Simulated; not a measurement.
Base system: Mo in the bcc (W type) structure (space group Im-3m, No. 229; a = 3.1510 Å; relaxed with 0.1 eV smearing). Axes: x, y, z lie along the cube axes.

Method: r2SCAN (plane waves to 500 eV, PAW, spin-orbit coupling left out).

Before the change:

The shortest interatomic distance is 2.729 Å.

Now apply this change: the cell is stretched by 1.00 % along z with no lateral relaxation; the atoms relax in the strained cell.

### Question
What does the calculation give for the stress after the change?

### Answer
The stress (xx, yy, zz, yz, xz, xy; compression positive) amounts to (-1.6, -1.6, -4.8, 0.0, 0.0, 0.0) GPa.

### Question
Predict the new energy relative to the base.

### Answer
The energy increases by 2.3 meV/atom.

Whether these cells are dynamically stable was not tested. The final runs are not spin-polarised.

The program is a code for electronic structure.
